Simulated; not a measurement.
## GaCuSe2: pressure series

The parent structure is GaCuSe₂ in the chalcopyrite structure (space group I-42d, No. 122; a = 5.6718 Å, c = 11.2626 Å).

Cell and atoms are relaxed at each pressure.

Computed with PBE (PAW, no spin-orbit coupling).

| change | shortest interatomic distance | band gap | density |
|---|---|---|---|
| base | 2.430 Å | 0.01 eV | 5.34 g/cm³ |
| pressure 2.1 GPa | 2.402 Å | 0.12 eV | 5.51 g/cm³ |
| pressure 4.5 GPa | (withheld) | 0.25 eV | 5.69 g/cm³ |
| pressure 9 GPa | 2.334 Å | 0.48 eV | 5.98 g/cm³ |
| pressure 15 GPa | 2.292 Å | (withheld) | 6.31 g/cm³ |
| pressure 22.5 GPa | (withheld) | (withheld) | 6.65 g/cm³ |

What belongs in the blanks?


- pressure 4.5 GPa, shortest interatomic distance: 2.375 Å
- pressure 15 GPa, band gap: 0.73 eV
- pressure 22.5 GPa, shortest interatomic distance: 2.250 Å
- pressure 22.5 GPa, band gap: 1.01 eV

Load acts through the strain it causes; cell and atoms are relaxed under it. No phonon test of stability was made. Competing high-pressure phases were not computed. All final runs are without spin polarisation. PBE strongly underestimates the gaps here: real GaCuSe2 is a semiconductor with a clear gap at zero pressure.
